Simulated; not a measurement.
Start from ZrSe2 in the CdI2 type structure (space group P-3m1, No. 164; a = 3.6599 Å, c = 5.8413 Å; layered, stacked along the Cartesian z axis; relaxed with 0.1 eV smearing). Axes: x lies along a and z along c of the hexagonal cell.

The values are results of PBEsol-D3(BJ), no SOC, not measurements.

Perturbation: the symmetric strain tensor [0.0066 0.0024 -0.0021; 0.0024 0.0114 0.0069; -0.0021 0.0069 0.0114]; the atoms relax in the strained cell.

Question: How does this affect the stress?

Answer: The stress (xx, yy, zz, yz, xz, xy; compression positive) amounts to (-1.1, -1.6, -1.0, -0.3, 0.1, -0.2) GPa.

Question: Predict the new largest internal atomic displacement.

Answer: The largest internal atomic displacement is 0.038 Å.

Question: Estimate the effect on the energy relative to the base.

Answer: The energy goes up by 3.2 meV/atom.

No phonon test of stability was made. All final runs are without spin polarisation.
